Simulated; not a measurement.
Base system: InAs in the zinc blende structure (space group F-43m, No. 216; a = 6.087 Å).

Now apply this change: a fraction x = 0.75 of the In sites is given to Al, ordered in a cell of 8 atoms (starting symmetry Cm) and fully relaxed.

The other end (x = 1) is AlAs in the zinc blende structure (space group F-43m, No. 216): 22.84 Å³/atom, gap 1.34 eV.

Levels (PAW): PBEsol (420 eV, spin-orbit coupling left out); PBEsol+SOC (420 eV, with spin-orbit coupling).

The geometry is relaxed with PBEsol.

| Item | Value |
|---|---|
| PBEsol electron mass | 0.077, 0.082, 0.086 mₑ (at Γ) |
| PBEsol band gap | 1.16 eV |
| PBEsol valence-band top at Γ | 0.00, -0.09, -0.16 eV |
| PBEsol pressure | 0.00 GPa |

Predict the electron mass, band gap, valence-band top at Γ and pressure from PBEsol+SOC.

The electron mass (principal values) goes from 0.077, 0.082, 0.086 mₑ (at Γ) to 0.076, 0.081, 0.086 mₑ (at Γ); the band gap shrinks by 0.07 eV, from 1.16 eV to 1.09 eV; the valence-band top at Γ (three highest Kramers pairs, from the VBM) changes from 0.00, -0.09, -0.16 eV to 0.00, -0.10, -0.39 eV; the pressure is nearly the same (0.00 GPa against -0.02 GPa).

Single points use the geometry relaxed with PBEsol. The spin-orbit shifts are approximate. These are small ordered cells, not random alloys; other orderings at the same x differ. Effective masses come from finite differences of ±0.01 Å⁻¹. Stability against distortions was not tested. The runs without spin-orbit coupling are not spin-polarised. The zero or small gap of InAs can change with the level of theory.
